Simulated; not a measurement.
Base system: ZrN in the rock salt structure (space group Fm-3m, No. 225; relaxed with 0.1 eV smearing).

```xyz
2
Lattice="0.0000 2.2978 2.2978 2.2978 0.0000 2.2978 2.2978 2.2978 0.0000" Properties=species:S:1:pos:R:3 pbc="T T T"
N      0.0000     0.0000     0.0000
Zr     2.2978     2.2978     2.2978
```

Cartesian axes are those of the cell as printed.

Calculations: unnamed code, PBE, PAW, cutoff 420 eV, no SOC, earlier PAW set.

Modification: a pure shear with ε_xz = ε_zx = -0.0232, atoms relaxed at fixed cell.

Predict the stress tensor and what it implies for the stiffness.

Stress of the strained cell less that of the base (GPa, compression positive):
```
    0.2     0.0     5.6
    0.0    -0.1     0.0
    5.6     0.0     0.2
```

Then −Δσ/γ with γ = 2ε = -0.0464 gives secant stiffness values (nonlinear terms included at this strain): C55 ≈ 121 GPa.

As a check, the harmonic strain energy −½ V₀ Δσ:ε is 9.9 meV/atom; the computed energy rise is 9.9 meV/atom.

No phonon test of stability was made. The final runs are not spin-polarised.
